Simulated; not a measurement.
Consider a 54-atom cell of (Ga,In)As started in the zinc blende structure, site fractions Ga 0.370, In 0.630, short-range order -0.06 among the nearest mixed sites of the first mixed sublattice (0 is random, a negative value favours unlike neighbours), space group P1 at the end. Its start, relaxed beforehand with CHGNet:

```xyz
54
Lattice="0.0001 9.0462 9.0462 9.0463 0.0001 9.0463 9.0463 9.0463 0.0000" Properties=species:S:1:pos:R:3 pbc="T T T"
In     0.0504     0.0076     0.0065
Ga     3.0190     3.0078    -0.0014
In     5.9800     6.0266     0.0478
Ga     3.0351    -0.0178     2.9997
Ga     6.0027     3.0368     3.0385
In     9.0475     6.0366     3.0564
In     6.0023     0.0214     5.9988
In     9.0442     3.0564     6.0377
Ga    12.0478     6.0108     6.0078
In    -0.0239     2.9859     2.9440
In     3.1281     6.0409     3.0400
Ga     5.9800     9.0311     3.0383
In     3.1320     3.0378     6.0403
Ga     5.9809     6.0214     6.0230
In     9.0415     8.9900     5.9766
Ga     5.9983     3.0617     9.0516
In     9.0162     5.9595     9.0161
In    12.1375     9.0629     9.0622
In     0.0282     6.1018     6.0454
Ga     3.0587     9.0132     6.0417
In     5.9496    12.0396     6.0017
Ga     3.0735     6.0502     9.0350
In     5.9487     9.0217     9.0618
In     9.0505    12.0725     9.1001
Ga     5.9827     6.0219    12.0262
In     9.0211     9.0663    12.0938
In    12.1182    12.0726    12.0624
As     1.6718     1.4962     1.5027
As     4.5146     4.3566     1.5074
As     7.4668     7.6206     1.5928
As     4.5211     1.5001     4.3577
As     7.3776     4.5266     4.5267
As    10.7166     7.5343     4.5070
As     7.4600     1.5933     7.6217
As    10.7128     4.5149     7.5356
As    13.4928     7.4552     7.4483
As     1.5191     4.5147     4.5109
As     4.6028     7.6137     4.6081
As     7.4521    10.4783     4.4403
As     4.6048     4.6066     7.6166
As     7.4435     7.4543     7.4650
As    10.5618    10.5528     7.5238
As     7.3709     4.5276    10.5538
As    10.5543     7.5241    10.5541
As    13.7335    10.5702    10.5641
As     1.6858     7.5479     7.5536
As     4.3636    10.5478     7.5464
As     7.5211    13.5705     7.5324
As     4.4468     7.4681    10.6236
As     7.4335    10.6244    10.6357
As    10.6559    13.6711    10.4908
As     7.4368     7.4548    13.4795
As    10.6464    10.4861    13.6625
As    13.5611    13.7248    13.5601
```

The mixing enthalpy is taken against the end members in the zinc blende type, relaxed in the same cell and mesh.

Method: PBE (plane waves to 420 eV, PAW). Spin–orbit coupling is left out; PBE gaps are too small against experiment. Its k-point mesh 2×2×2 shifted by 0.5, 0.5, 0.5, Fermi–Dirac width 0.01 eV.

| end member | weight | volume per atom (Å³) | PBE gap (eV) |
|---|---|---|---|
| GaAs | 0.370 | 23.72 | 0.14 |
| InAs | 0.630 | 29.59 | closed (the s-like band edge lies below the p-like valence top) |

### Question
Predict the alloy's volume, bond lengths, mixing enthalpy and gap.

### Answer
The volume per atom is 27.32 Å³ and the As–In bonds (within 1.22 times the sum of covalent radii) is 2.661 Å on average, from 2.622 to 2.699 (68). The As–Ga bonds (within 1.22 times the sum of covalent radii) is 2.524 Å on average, from 2.479 to 2.553 (40) and the mixing enthalpy per site of the mixed sublattice is 34 meV. The departure of the mean lattice parameter from Vegard's line is under 0.15 %, inside the noise of the relaxations and the PBE gap over the mesh and listed points off it is closed or nearly so.
